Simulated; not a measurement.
Take ZrO$_{2}$ (space group P4_2/nmc, No. 137; a = 3.584 Å, c = 5.177 Å) as the base.

The other end (x = 1) is HfO$_{2}$ (space group P4_2/nmc, No. 137): 10.96 Å³/atom, gap 4.57 eV; this end may not be an ambient phase.

Calculations: PBEsol (PAW, without spin-orbit coupling).

Modification: Hf replaces 25.0 % of the Zr, ordered in a cell of 12 atoms (starting symmetry Pmm2) and fully relaxed.

Tabulated Pauling electronegativity and covalent radius: Zr 1.33, 1.75 Å; Hf 1.30, 1.75 Å.

Starting cell:

```yaml
crystal:
  lattice:
    - [-3.58091, 0.00000, 0.00000]
    - [0.00000, 0.00000, -5.17203]
    - [0.00000, -7.16182, 0.00000]
  atoms:
    - { symbol: Zr, position: [0.00000, 0.00000, 0.00000] }
    - { symbol: Zr, position: [0.00000, 0.00000, 0.50000] }
    - { symbol: Hf, position: [0.50000, 0.50000, 0.75000] }
    - { symbol: Zr, position: [0.50000, 0.50000, 0.25000] }
    - { symbol: O, position: [0.00000, 0.79853, 0.75000] }
    - { symbol: O, position: [0.00000, 0.79853, 0.25000] }
    - { symbol: O, position: [0.00000, 0.29853, 0.75000] }
    - { symbol: O, position: [0.00000, 0.29853, 0.25000] }
    - { symbol: O, position: [0.50000, 0.70147, 0.00000] }
    - { symbol: O, position: [0.50000, 0.70147, 0.50000] }
    - { symbol: O, position: [0.50000, 0.20147, 0.00000] }
    - { symbol: O, position: [0.50000, 0.20147, 0.50000] }
```

Problem. Predict the new gap character.

Solution. The gap character (in this cell's own zone, which can be folded) is indirect, k = (0.222, 0.400, 0) → Γ. Here k refers to the relaxed cell with its axes in the order 3.580, 7.160, 5.174 Å (not the order of the starting cell), and is a point of the Γ-centred 9 × 5 × 7 mesh, so the position of the valence-band edge is only as fine as that mesh.

Problem. Estimate the effect on the deviation of the volume from the linear.

Solution. The deviation of the volume from the linear (Vegard-type) interpolation comes out as 0.0 %.

These are small ordered cells, not random alloys; other orderings at the same x differ. Spin-orbit coupling, missing from the scalar runs, can matter with Hf. Whether these cells are dynamically stable was not tested. This is not the structure that ZrO2 has at room temperature and ambient pressure. This is not the structure that HfO2 has at room temperature and ambient pressure. Labels are those of the standard path for the cell's own space group.
